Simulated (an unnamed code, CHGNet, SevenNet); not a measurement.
**Trigonal (anti-CdI2-type, P-3m1) Ta2C: equilibrium lattice constant a by level of theory**

No measured value is used here.

```tsv
level (code)	value (Å)
CHGNet 0.3.0 (CHGNet)	3.139
SevenNet-0 (SevenNet)	3.129
SevenNet-l3i5 (SevenNet)	3.129
LDA (unnamed code)	3.076
PBE (unnamed code)	3.122
PBEsol (unnamed code)	3.095
PBE-D3(BJ) (unnamed code)	3.097
PBE-D4 (unnamed code)	3.109
r²SCAN (unnamed code)	3.110
r²SCAN-D4 (unnamed code)	3.106
r²SCAN+rVV10 (unnamed code)	3.103
```

Density-functional levels without +SOC have no spin–orbit coupling. LDA, PBE, PBEsol and r²SCAN are run without a dispersion term. Neighbouring Ta layers are held together by metallic bonding, not by van der Waals forces alone. The unnamed code's density-functional and Hartree–Fock values are scalar-relativistic unless marked +SOC, with PAW data made under PBE.

Machine-learned potentials (CHGNet 0.3.0, SevenNet-0, SevenNet-l3i5) are trained on DFT data, which may include these solids.

The unnamed code is an electronic-structure program.
